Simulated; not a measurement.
# YAl3, pressure series

The parent structure is YAl₃ (space group P6_3/mmc, No. 194; a = 6.2080 Å, c = 4.5929 Å; a cell from a computed database, its experimental status unchecked).

Cell and atoms are relaxed at each pressure.

Calculations: PBEsol (plane waves to 420 eV, PAW, no spin-orbit coupling).

Two rows of this table had their results exchanged by mistake.

```csv
pressure,volume per atom (Å³),shortest distance (Å),band gap
pressure −2 GPa,19.71,2.767,zero
pressure −1 GPa,19.43,2.760,zero
pressure 0.3 GPa,19.09,2.753,zero
pressure 0.7 GPa,18.99,2.750,zero
pressure 1.5 GPa,18.80,2.745,zero
pressure 3 GPa,18.47,2.737,zero
pressure 5 GPa,17.21,2.702,zero
pressure 7.5 GPa,17.62,2.713,zero
pressure 10 GPa,18.06,2.726,zero
```

Question: Which two?

Answer: The rows for pressure 5 GPa and pressure 10 GPa: the volume has to fall steadily with pressure, so 18.06 Å³ belongs to pressure 5 GPa and 17.21 Å³ to pressure 10 GPa.

Load acts through the strain it causes; cell and atoms are relaxed under it. Stability against distortions was not tested. No other phases were tried under pressure. The final runs are not spin-polarised.

The program is a first-principles code.
